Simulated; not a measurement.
Band offset of GaP/GaAs (001) on GaP by the potential line-up, from a (001) superlattice of 6 double layers of GaP and 6 of GaAs (both in the zinc blende type), in-plane lattice that of GaP strained by +1 %; the cell holds Ga12P6As6. Offsets are the edge of GaAs less that of GaP.

Levels used, each named beside its values: PBE (plane waves to 420 eV, PAW); HSE06 (plane waves to 420 eV, PAW). Geometries and values that name no level are of the first. Scalar-relativistic, without spin–orbit coupling; PBE gaps are too small against experiment. Its k-point mesh 8×8×1, Fermi–Dirac width 0.01 eV. HSE06 ran on meshes of its own (5×5×4); its edges and gaps are taken over the mesh and over extra points off it, mostly where PBE has its edges.

| quantity (eV) | GaP | GaAs |
|---|---|---|
| valence edge over the bulk's mean potential (HSE06) | 2.899 | 1.589 |
| conduction edge over the same (HSE06) | 5.107 | 2.775 |

In the superlattice the mean electrostatic potential energy in GaAs lies +1.788 eV against that in GaP (PBE).

Problem. Work out the offsets and the type of alignment.

Solution. Valence: 1.589 − (2.899) + (+1.788) = +0.48 eV. Conduction: 2.775 − (5.107) + (+1.788) = -0.54 eV. The junction is type I (straddling).
